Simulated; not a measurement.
BiOF, response to strain and stress

Start from BiOF (space group P4/nmm, No. 129).

```
CELL_PARAMETERS angstrom
      3.73665     0.00000     0.00000
      0.00000     3.73665     0.00000
      0.00000     0.00000     6.16274
ATOMIC_POSITIONS crystal
  Bi 0.00000 0.50000 0.78984
  Bi 0.50000 0.00000 0.21016
  O  0.00000 0.00000 0.00000
  O  0.50000 0.50000 0.00000
  F  0.50000 0.00000 0.64945
  F  0.00000 0.50000 0.35055
```

Cartesian axes are those of the cell as printed.

Strains are applied to the cell and any free atomic positions relax; under stress the whole cell relaxes.

Levels (PAW): PBEsol (420 eV, spin-orbit coupling left out); HSE06 (420 eV, scalar-relativistic without spin-orbit coupling).

Band gaps by level, all at the geometries relaxed with PBEsol:

| case | PBEsol | HSE06 |
|---|---|---|
| base | 3.17 eV | 4.53 eV |
| uniaxial stress, 2 GPa tension along x | 3.04 eV | 4.40 eV |
| uniaxial stress, 0.5 GPa tension along x | 3.14 eV | 4.50 eV |
| tensor shear ε_xy = −3.76 % | 3.09 eV | 4.52 eV |

Single points use the geometry relaxed with PBEsol. HSE06 gaps are upper bounds, read on a 6×6×4 k-mesh without a full band path. If shear moves a band edge off that mesh, the HSE06 gap misses part of the drop, so its near-constancy under shear is not established. Spin-orbit coupling, missing from the scalar runs, can matter with Bi. Stability under load was not tested beyond the relaxation.
